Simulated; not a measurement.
Consider RbOH (space group P2_1/m, No. 11; a = 4.147 Å, b = 4.119 Å, c = 5.959 Å, α = 90.00°, β = 104.44°, γ = 90.00°; a cell from a computed database, its experimental status unchecked).

Modification: a hydrostatic pressure of 9 GPa.

Levels (PAW): PBEsol (420 eV, without spin-orbit coupling); PBEsol+SOC (420 eV, with spin-orbit coupling).

The geometry is relaxed with PBEsol.

| Item | Value |
|---|---|
| PBEsol lowest conduction level above the VBM at special points | Γ 4.03 eV; B 4.86 eV; C₂ 5.41 eV; A 6.18 eV |
| PBEsol gap character | indirect, B → Γ |
| PBEsol pressure | 9.00 GPa |

**Question.** How does going to PBEsol+SOC change the lowest conduction level above the VBM at special points, gap character and pressure?

**Answer.** The lowest conduction level above the VBM at special points changes from Γ 4.03 eV; B 4.86 eV; C₂ 5.41 eV; A 6.18 eV to Γ 4.03 eV; B 4.85 eV; C₂ 5.41 eV; A 6.18 eV; the gap character is still indirect, B → Γ; the pressure stays 9.00 GPa.

Single points use the geometry relaxed with PBEsol. Differences between runs with and without spin-orbit coupling are approximate. Load acts through the strain it causes; cell and atoms are relaxed under it. Whether these cells are dynamically stable was not tested. No other phases were tried under pressure.
